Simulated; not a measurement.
The parent structure is SrRuO3 in the cubic perovskite structure (space group Pm-3m, No. 221; a = 3.907 Å; ferromagnetic; a cell from a computed database, its experimental status unchecked).

One thing is altered: Te takes the place of O on all its sites, then cell and atoms are relaxed.

Levels (PAW): PBEsol (420 eV, without spin-orbit coupling); PBEsol+SOC (420 eV, spin-orbit coupling included).

The geometry is relaxed with PBEsol.

* **PBEsol pressure**: 0.0 GPa

With PBEsol+SOC at the same geometry, the pressure goes from zero to 0.2 GPa.

The magnetic state is the one reached from the starting moments; the real material's order can differ, and small cells can't hold many antiferromagnetic ones. Single points use the geometry relaxed with PBEsol. Differences between runs with and without spin-orbit coupling are approximate. No phonon test of stability was made. As relaxed here, SrRuTe3 is a hypothetical phase, not in the database extracts checked. No Hubbard U is applied, and correlation can decide whether such a compound is a metal. Spin-polarised in the final run: base; the other scalar runs are not. Many cubic perovskites are stable only at high temperature; tilts and polar distortions were not tested. SrRuTe3 has a high density of states at the Fermi level and may be magnetic at this level.
